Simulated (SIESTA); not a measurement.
Input and output of a relaxation of the atoms for rock-salt KI (2 atoms in the cell; I4mm only at the start, with one atom displaced) (SIESTA).

Method of the run: LDA PW92, numerical atomic orbitals DZP, PseudoDojo LDA standard norm-conserving potentials (rewritten from UPF to PSML) in SIESTA 5.4.2.

The change in words: one atom moved by 0.15 angstrom; MD.TypeOfRun: default → CG; MD.Steps: default → 40; MD.MaxForceTol: default → 0.002 eV/Ang. Reference geometry:
```yaml
crystal:
  lattice:
    - [0.00000, 3.51733, 3.51733]
    - [3.51733, 0.00000, 3.51733]
    - [3.51733, 3.51733, 0.00000]
  atoms:
    - { symbol: K, position: [0.00000, 0.00000, 0.00000] }
    - { symbol: I, position: [0.50000, 0.50000, 0.50000] }
```

Reference input (self-consistent single point, DFT, LDA PW92, numerical atomic orbitals DZP, PseudoDojo LDA standard norm-conserving potentials (rewritten from UPF to PSML)): XC.functional = LDA; XC.authors = PW92; potentials = PseudoDojo LDA standard; PAO.BasisSize = DZP; PAO.EnergyShift = 0.01 Ry; MeshCutoff = 300 Ry; kgrid.MonkhorstPack = 6 6 6; OccupationFunction = FD; ElectronicTemperature = 50 meV; MaxSCFIterations = 150; SCF.Mixer.Method = Broyden; SCF.Mixer.Weight = 0.25. This run's input differs from it in these lines:

```diff
@@ -18,3 +18,3 @@
 %block AtomicCoordinatesAndAtomicSpecies
-     0.000000000    0.000000000    0.000000000  1
+     0.021323000    0.021323000   -0.021323000  1
      0.500000000    0.500000000    0.500000000  2
@@ -41,2 +41,5 @@
 Diag.ParallelOverK           true
+MD.TypeOfRun                 CG
+MD.Steps                     40
+MD.MaxForceTol               0.002 eV/Ang
 WriteForces                  true
```

The program printed (abridged):

```
        iscf     Eharris(eV)        E_KS(eV)     FreeEng(eV)     dDmax    Ef(eV) dHmax(eV)
   scf:    1    -1172.470096    -1170.056853    -1170.056853  0.488145 -4.514460  2.359457
   scf:    2    -1170.143202    -1170.101392    -1170.101392  0.036052 -4.964931  1.547561
   scf:    3    -1170.156676    -1170.132684    -1170.132684  0.062610 -4.169815  0.094468
   scf:    4    -1170.133283    -1170.133016    -1170.133016  0.004458 -4.230614  0.025067
   scf:    5    -1170.133069    -1170.133048    -1170.133048  0.001684 -4.233934  0.004585
   scf:    6    -1170.133049    -1170.133049    -1170.133049  0.000207 -4.232295  0.003200
   scf:    7    -1170.133049    -1170.133049    -1170.133049  0.000146 -4.232285  0.002279
   scf:    8    -1170.133049    -1170.133049    -1170.133049  0.000109 -4.232349  0.001595
   scf:    9    -1170.133049    -1170.133049    -1170.133049  0.000079 -4.232393  0.001103
   scf:   10    -1170.133049    -1170.133049    -1170.133049  0.000052 -4.232527  0.000780
SCF Convergence by DM+H criterion
max |DM_out - DM_in|         :     0.0000523464
max |H_out - H_in|      (eV) :     0.0007803636
SCF cycle converged after 10 iterations

Using DM_out to compute the final energy and forces

siesta: E_KS(eV) =            -1170.1330

siesta: E_KS - E_eggbox =     -1170.1330

siesta: Atomic forces (eV/Ang):
     1   -0.000000   -0.000000   -0.200940
     2   -0.000000    0.000000    0.200455
   Tot   -0.000000   -0.000000   -0.000485
   Max    0.200940
   Res    0.115873    sqrt( Sum f_i^2 / 3N )
   Max    0.200940    constrained

Stress tensor Voigt[x,y,z,yz,xz,xy] (kbar):       11.86       11.86        7.75       -0.00       -0.00        0.00
(Free)E + p*V (eV/cell)    -1170.7029
Target enthalpy (eV/cell)    -1170.1330

                        Begin CG opt. move =      1

   [... lines left out ...]
outcell: Cell volume (Ang**3)        :     87.0297
        iscf     Eharris(eV)        E_KS(eV)     FreeEng(eV)     dDmax    Ef(eV) dHmax(eV)
siesta: FreeEng =     -1170.147725
   [... lines left out ...]
siesta:     0.007251    0.000000    0.000000
siesta:     0.000000    0.007251    0.000000
siesta:     0.000000    0.000000    0.007252

siesta: Cell volume =         87.029701 Ang**3

siesta: Pressure (static):
siesta:                Solid            Molecule  Units
siesta:          -0.00007898         -0.00007906  Ry/Bohr**3
siesta:          -0.00725127         -0.00725911  eV/Ang**3
siesta:         -11.61782328        -11.63037786  kBar
```

The run converged: at fixed cell, the atoms went back to the rock-salt arrangement.

Summary of the result:
- Free energy E − TS = -1170.1477 eV
- Top of the valence band (on the code's own zero) = -6.29 eV
- Gap on the k-point mesh = 3.64 eV
- Pressure = -1.16 GPa
- Relaxation steps = 2

The starting cell has typed, rounded lattice constants, without a prior relaxation at this level. Its lattice was rescaled by up to half a per cent. For this run, on top of that: one atom moved by 0.15 angstrom. Spin-orbit coupling is off. Values carry the incompleteness of an atom-centred basis. The basis of the alkali or alkaline-earth atoms may lack their empty d shell, which can raise the gap.
